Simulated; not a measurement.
# KTaO3: biaxial strain −1.50 %, plane normal [111], relaxed out of plane

Start from KTaO3 in the cubic perovskite structure (space group Pm-3m, No. 221; a = 4.024 Å). Axes: x, y, z lie along the cube axes.

Modification: biaxial strain −1.50 %, plane normal [111], relaxed out of plane (Cartesian); in-plane vectors clamped, the third vector and the atoms free.

Level of theory: PBE (plane waves to 420 eV, PAW, spin-orbit coupling left out). Γ-centred 8×8×8 mesh, Fermi–Dirac width 0.05 eV.

The energy goes up by 6.5 meV/atom and the pressure (mean of the normal stresses, compression positive) rises by 35.9 kbar, from 0.1 kbar to 36.0 kbar. The band gap is still 2.16 eV and the gap character is indirect, T → Γ. The smallest direct gap falls by 0.04 eV to 2.74 eV and the out-of-plane strain amounts to +1.19 %. The ratio −ε⊥/ε∥ is 0.79 and the mean in-plane stress (compression positive) comes out as +5.4 GPa.

Final structure (turned so that z lies along the plane normal):

```
KTaO3
1.0
    5.60594     0.00000     0.00000
    2.80297     4.85488     0.00000
    2.80297    -1.61829     2.35116
K Ta O
1 1 3
Direct
  0.00000   0.00000   0.00000
  0.00000   0.50000   0.50000
  0.50000   0.00000   0.00000
  0.00000   0.50000   0.00000
  0.50000   0.50000   0.00000
```

Cost of the whole job for the changed cell (relaxation, final SCF and bands): about 40 core-seconds (a rough figure).

Spin-orbit coupling, missing from the scalar runs, can matter with Ta. Whether these cells are dynamically stable was not tested. Labels are those of the standard path for the cell's own space group.

The program is a code for electronic structure.
